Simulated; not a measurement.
Band offsets of CdS less InP at a (110) junction, both in the zinc blende type (CdS held in this type, which need not be the stable form) on the lattice of Ge, plain interfaces, from a 7/7 superlattice relaxed at PBE. Every level ran on that geometry; hybrids on coarser meshes.

Values marked by level come from PBE (plane waves to 420 eV, PAW); r2SCAN (plane waves to 500 eV, PAW); HSE06 (plane waves to 420 eV, PAW). Geometries and values that name no level are of the first. Scalar-relativistic, without spin–orbit coupling; PBE gaps are too small against experiment. Its k-point mesh 6×4×1, Fermi–Dirac width 0.01 eV. HSE06 ran on meshes of its own (5×4×5, 4×3×1); its edges and gaps are taken over the mesh and over extra points off it, mostly where PBE has its edges.

```tsv
level	valence offset (eV)	conduction offset (eV)	alignment
PBE	-0.82	-0.29	type II
r2SCAN	-0.90	-0.35	type II
HSE06 edges, PBE line-up	?	?	?
HSE06	?	?	–
```

**Question.** What belongs in the gaps?

**Answer.** 
- HSE06 edges, PBE line-up, valence offset (eV): -1.05
- HSE06 edges, PBE line-up, conduction offset (eV): -0.27
- HSE06 edges, PBE line-up, alignment: type II
- HSE06, valence offset (eV): -1.06
- HSE06, conduction offset (eV): -0.28

Against the last row, PBE's valence offset differs by +0.24 eV and its conduction offset by -0.01 eV (PBE less that row).
